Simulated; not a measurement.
A calculation on rock-salt LaN returned lattice constant a 5.251 Å, bulk modulus 129 GPa.

Task: Which level of theory produced these numbers?
(A) r²SCAN+SOC
(B) PBEsol+SOC
(C) r²SCAN
(D) PBE0

Result: B, PBEsol+SOC

The others give: r²SCAN+SOC 5.305 Å, 130 GPa; PBE0 5.289 Å, 136 GPa; r²SCAN 5.305 Å, 131 GPa.

Unless a cell is named, each level is at its own relaxed cell (PBE0 18.50, PBEsol+SOC 18.10, r²SCAN 18.66, r²SCAN+SOC 18.66 Å³/atom).

The program's density-functional and Hartree–Fock values are scalar-relativistic unless marked +SOC, with PAW data made under PBE.
